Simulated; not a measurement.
Consider this model of amorphous In$_{15}$Ga$_{15}$Zn$_{15}$O$_{60}$.

```
CELL_PARAMETERS angstrom
     10.90869     0.02046     0.04791
      0.02046    11.11880    -0.03607
      0.04791    -0.03607    11.28792
ATOMIC_POSITIONS crystal
  In 0.13245 0.34287 0.46970
  In 0.22476 0.69477 0.81197
  In 0.39330 0.10673 0.51376
  In 0.01232 0.86145 0.95045
  In 0.55351 0.98324 0.06407
  In 0.00767 0.87165 0.64728
  In 0.50761 0.68645 0.28164
  In 0.94805 0.29229 0.03513
  In 0.28405 0.78671 0.08952
  In 0.31790 0.24976 0.20571
  In 0.20840 0.57389 0.27704
  In 0.80267 0.06400 0.86729
  In 0.50383 0.04784 0.79370
  In 0.98715 0.79610 0.23587
  In 0.49465 0.61602 0.72965
  Ga 0.71609 0.48482 0.16423
  Ga 0.73268 0.73713 0.02785
  Ga 0.73746 0.80395 0.76824
  Ga 0.09902 0.14601 0.68009
  Ga 0.72032 0.08969 0.58323
  Ga 0.59820 0.33856 0.71519
  Ga 0.92655 0.56773 0.36764
  Ga 0.88153 0.28329 0.72862
  Ga 0.20457 0.61187 0.55803
  Ga 0.76291 0.48966 0.88367
  Ga 0.84906 0.29128 0.32802
  Ga 0.84702 0.04591 0.16359
  Ga 0.21253 0.29219 0.94044
  Ga 0.31933 0.32732 0.67604
  Ga 0.23934 0.81887 0.41773
  Zn 0.91047 0.58542 0.64364
  Zn 0.57899 0.23856 0.28628
  Zn 0.08194 0.44395 0.78053
  Zn 0.57497 0.28561 0.99970
  Zn 0.98538 0.06338 0.42786
  Zn 0.38182 0.99354 0.26722
  Zn 0.68113 0.95290 0.37095
  Zn 0.40690 0.42746 0.41915
  Zn 0.00948 0.57254 0.04360
  Zn 0.38096 0.50595 0.00908
  Zn 0.74861 0.72483 0.48921
  Zn 0.24276 0.99801 0.88117
  Zn 0.12001 0.05999 0.15436
  Zn 0.50523 0.87111 0.56090
  Zn 0.66619 0.45066 0.46844
  O  0.85060 0.21425 0.17896
  O  0.91854 0.03158 0.01474
  O  0.56217 0.47141 0.62417
  O  0.31460 0.66000 0.40964
  O  0.12226 0.76804 0.52399
  O  0.83971 0.45205 0.27644
  O  0.36349 0.92848 0.42859
  O  0.04103 0.31590 0.65778
  O  0.26232 0.39730 0.81215
  O  0.16942 0.93524 0.03933
  O  0.87298 0.72721 0.35926
  O  0.90206 0.75350 0.06764
  O  0.84883 0.75466 0.63298
  O  0.39671 0.62912 0.89253
  O  0.97924 0.98960 0.25670
  O  0.59512 0.76648 0.68264
  O  0.08817 0.01990 0.56354
  O  0.73594 0.65749 0.87569
  O  0.67364 0.87433 0.95734
  O  0.40753 0.96111 0.93284
  O  0.18883 0.15575 0.82803
  O  0.83524 0.47739 0.03416
  O  0.32984 0.68106 0.65701
  O  0.61098 0.40935 0.86745
  O  0.23894 0.21084 0.57882
  O  0.44675 0.84972 0.17672
  O  0.23712 0.09623 0.27574
  O  0.86587 0.45716 0.75637
  O  0.42862 0.25141 0.39060
  O  0.68501 0.00076 0.72597
  O  0.81285 0.54579 0.50152
  O  0.99032 0.24034 0.40013
  O  0.82139 0.00935 0.47605
  O  0.13835 0.69239 0.98177
  O  0.92927 0.11626 0.72197
  O  0.24536 0.39218 0.30995
  O  0.70093 0.28099 0.40441
  O  0.61020 0.12703 0.93655
  O  0.07226 0.41920 0.95575
  O  0.35244 0.61277 0.15147
  O  0.13039 0.22228 0.07694
  O  0.60192 0.79330 0.41768
  O  0.88478 0.88460 0.81389
  O  0.28702 0.44587 0.55665
  O  0.03241 0.59580 0.21493
  O  0.07699 0.52773 0.44710
  O  0.70202 0.97448 0.20176
  O  0.09010 0.59781 0.69902
  O  0.35965 0.33323 0.03274
  O  0.54440 0.51664 0.35594
  O  0.58104 0.04541 0.49395
  O  0.17941 0.80139 0.25968
  O  0.13871 0.86892 0.79630
  O  0.65611 0.64332 0.14622
  O  0.72905 0.24903 0.65211
  O  0.60808 0.35921 0.14901
  O  0.39838 0.98291 0.65886
  O  0.83550 0.25754 0.89262
  O  0.48149 0.12341 0.18296
  O  0.46351 0.23674 0.70430
```

Methods: PBE, scalar-relativistic without spin-orbit coupling; r2SCAN, scalar-relativistic without spin-orbit coupling; HSE06, scalar-relativistic without spin-orbit coupling. Neutral PBE cell, which sets geometry, pressure and energy: sampling: a 2×2×2 Γ-centred mesh; Fermi-Dirac width 0.02 eV; no spin polarisation. Exact exchange is cut at the faces of this 11 Å cell, which leaves hybrid gaps a finite-size error.

It comes from a melt-quench run on a machine-learned potential (CHGNet), relaxed afterwards by DFT. O atoms were pushed apart under 1.9 Å during the dynamics, to hinder bonds among them. The hot cell started wider than the set density and was brought back towards it in steps. It is the lowest in DFT energy of 4 quenches. It is a model cell: composition and starting density were chosen by hand, and all elements were melted together. No dispersion term was used. Its density started from a set value of 5.65 and ended at 5.71 g/cm³. Cooling (nominally 170 K/ps over its main leg) ran many orders faster than in experiment, which tends to leave more defects and strain. A cell of this size samples the disorder only roughly. Volume and shape were free in the relaxation.

**Question.** Give the pressure, the energy against reference phases and the spacing of the highest filled and lowest empty levels.

**Answer.** 
```json
{
  "Pressure on a 2×2×2 Γ-centred mesh": "0.10 GPa",
  "Largest force and stress component on that mesh (the relaxation ran on the zone centre alone)": "0.04 eV/Å and 0.1 GPa",
  "Energy relative to spinel ZnGa2O4 + bixbyite In2O3 + wurtzite ZnO (lowest mix at this level among the phases computed, not always the ambient ones)": "0.153 eV/atom",
  "Level gap on a 2×2×2 Γ-centred mesh (PBE)": "0.74 eV",
  "Level gap at the zone centre (PBE)": "0.73 eV",
  "Level gap at the zone centre (r2SCAN)": "1.15 eV",
  "Level gap at the zone centre (HSE06)": "2.24 eV",
  "Distance between the nearest levels spread over more than a fifth of the atoms or a third of the atoms of their main element (six at least) (PBE, zone centre)": "0.79 eV"
}
```

**Question.** At PBE and the zone centre, how localised are the states just below and above the Fermi level (participation number: the atoms over which a state spreads)?

**Answer.** The highest filled state is spread over 16.7 atoms' worth, largest on O102, with weights by element (charge in smoothed Voronoi cells) O 0.78, Zn 0.19, In 0.02. The lowest empty state is spread over 94.1 atoms' worth, largest on In9, with weights by element (charge in smoothed Voronoi cells) O 0.51, In 0.22, Zn 0.15.

At PBE the levels at the filled edge of the gap are localised (band-tail or defect states).

Cut-offs for bonds: In-In 3.12 Å, In-Ga 2.90 Å, In-Zn 2.90 Å, In-O 2.78 Å, Ga-Ga 2.68 Å, Ga-Zn 2.68 Å, Ga-O 2.48 Å, Zn-Zn 2.68 Å, Zn-O 2.54 Å, O-O 1.58 Å. Two cations that share two anions don't count as bonded, nor two that share one unless they lie closer than In-In 3.04 Å, In-Ga 2.82 Å, In-Zn 2.82 Å, Ga-Ga 2.61 Å, Ga-Zn 2.61 Å, Zn-Zn 2.61 Å.

Added carriers, by PBE, scalar-relativistic without spin-orbit coupling on the zone centre alone. Charged cells keep the cell fixed and stand in a uniform background, with no image correction, at a width of 0.01 eV; where the count is odd the moment is locked at 1 μB, unless the neutral cell bore moments. Each starts from the undistorted neutral geometry alone. PBE's self-interaction favours spread-out carriers, so it can miss traps that a hybrid finds.

**Question.** What happens at PBE when the cell takes an extra electron and the atoms relax?

**Answer.** Relaxation lowers the charged cell by 0.01 eV. The largest moves are In9 0.02 Å, Zn40 0.02 Å, Zn34 0.01 Å, O92 0.01 Å. The level that holds the added charge spreads over 94.0 atoms' worth, most on In9 (weight 0.02): a carrier spread over the cell. No bond crosses its cut-off with a change of over 0.15 Å (metal-metal contacts aside). Made neutral again at that geometry, the cell lies +0.01 eV from the neutral start.

**Question.** What happens at PBE when the cell takes a hole and the atoms relax?

**Answer.** Relaxation lowers the charged cell by 0.07 eV. The largest moves are O78 0.07 Å, O62 0.05 Å, O102 0.04 Å, In6 0.04 Å. The level that was emptied spreads over 19.8 atoms' worth, most on O102 (weight 0.13): a partly localised carrier. No bond crosses its cut-off with a change of over 0.15 Å (metal-metal contacts aside). Made neutral again at that geometry, the cell lies +0.09 eV from the neutral start (a closed shell was imposed there, with levels 0.52 eV apart, so this is an upper bound).
